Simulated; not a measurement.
CaZrN$_{2}$ (R-3m), PBEsol, rigid bands run with an electronic-structure code. Band gap 0.3656 eV, N_c = 1.63e19 cm⁻³ and N_v = 1.94e19 cm⁻³ at 300 K, conductivity masses along y (a = (1.64, 0.95, 5.56) Å; b = (-1.64, 0.95, 5.56) Å; c = (0.00, -1.90, 5.56) Å) of 0.258 mₑ (electrons) and 0.399 mₑ (holes). Take k_BT = 0.02585 eV.

Question: Find the intrinsic carrier density and the intrinsic Fermi level.

Answer: n_i = √(N_c N_v) exp(−E_g/2k_BT) = 1.5e16 cm⁻³. The level lies (k_BT/2) ln(N_v/N_c) = 2 meV from mid-gap (positive towards the conduction band). Each 0.1 eV added to the gap lowers n_i by a factor of 6.9.

Question: What thermal injection velocity √(2k_BT/πm) limits a ballistic channel along the direction named?

Answer: 1.06e7 cm/s for electrons and 8.52e6 cm/s for holes, a ratio of √(m_h/m_e) = 1.24, for dilute carriers.

Rigid bands with the computed gap; masses take one relaxation time for all states. Spin-orbit coupling is left out; where it splits the top of the valence band, N_v and the p-type Seebeck coefficient come out somewhat high without it.

Computed structure with no diffraction record at hand here (it may be known, metastable or hypothetical): CaZrN2 (R-3m).
